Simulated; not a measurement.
Consider a 16-atom cell of (Al,Ga,In)As started in the zinc blende structure, site fractions Al 0.125, Ga 0.250, In 0.625, short-range order -0.18 among the nearest mixed sites (0 is random, a negative value favours unlike neighbours), space group Imm2 at the end, an ordered arrangement that its symmetry holds. Its start:

```yaml
crystal:
  lattice:
    - [0.00064, 6.02562, 6.02612]
    - [6.02677, 0.00000, 6.02677]
    - [6.02612, 6.02562, 0.00064]
  atoms:
    - { symbol: Ga, position: [0.99967, 0.00033, 0.99967] }
    - { symbol: In, position: [0.00118, 0.00295, 0.49868] }
    - { symbol: Ga, position: [0.00208, 0.49792, 0.00208] }
    - { symbol: In, position: [0.00118, 0.49718, 0.49868] }
    - { symbol: In, position: [0.49868, 0.00295, 0.00118] }
    - { symbol: Al, position: [0.49759, 0.00241, 0.49759] }
    - { symbol: In, position: [0.49868, 0.49718, 0.00118] }
    - { symbol: In, position: [0.50092, 0.49908, 0.50092] }
    - { symbol: As, position: [0.11353, 0.13590, 0.11353] }
    - { symbol: As, position: [0.13846, 0.11294, 0.63566] }
    - { symbol: As, position: [0.11353, 0.63704, 0.11353] }
    - { symbol: As, position: [0.11859, 0.61934, 0.64273] }
    - { symbol: As, position: [0.63566, 0.11294, 0.13846] }
    - { symbol: As, position: [0.61875, 0.11770, 0.61875] }
    - { symbol: As, position: [0.64273, 0.61934, 0.11859] }
    - { symbol: As, position: [0.61875, 0.64479, 0.61875] }
```

The mixing enthalpy is taken against the end members in the zinc blende type, relaxed in the same cell and mesh.

Methods: PBE (plane waves to 420 eV, PAW); HSE06 (plane waves to 420 eV, PAW). Geometries and values that name no level are of the first. Scalar-relativistic, without spin–orbit coupling; PBE gaps are too small against experiment. Its k-point mesh 4×4×4, Fermi–Dirac width 0.01 eV. HSE06 ran on meshes of its own (3×3×3); its edges and gaps are taken over the mesh and over extra points off it, mostly where PBE has its edges.

| end member | weight | volume per atom (Å³) | PBE gap (eV) |
|---|---|---|---|
| AlAs | 0.125 | 23.52 | 1.51 |
| GaAs | 0.250 | 23.70 | 0.16 |
| InAs | 0.625 | 29.65 | 0.00 |

Task: Predict the alloy's volume, bond lengths, mixing enthalpy and gap.

Result: 
```
Item                                                                                                   Result
----------------------------------------------------------  -------------------------------------------------
volume per atom                                                                                      27.26 Å³
As–In bonds (within 1.22 times the sum of covalent radii)        2.658 Å on average, from 2.645 to 2.675 (20)
As–Ga bonds (within 1.22 times the sum of covalent radii)         2.532 Å on average, from 2.500 to 2.545 (8)
Al–As bonds (within 1.22 times the sum of covalent radii)         2.510 Å on average, from 2.491 to 2.530 (4)
mixing enthalpy per site of the mixed sublattice                                                       39 meV
departure of the mean lattice parameter from Vegard's line  under 0.15 %, inside the noise of the relaxations
PBE gap over the mesh and listed points off it                                            closed or nearly so
HSE06 gap (3×3×3 mesh)                                                                                0.42 eV
```
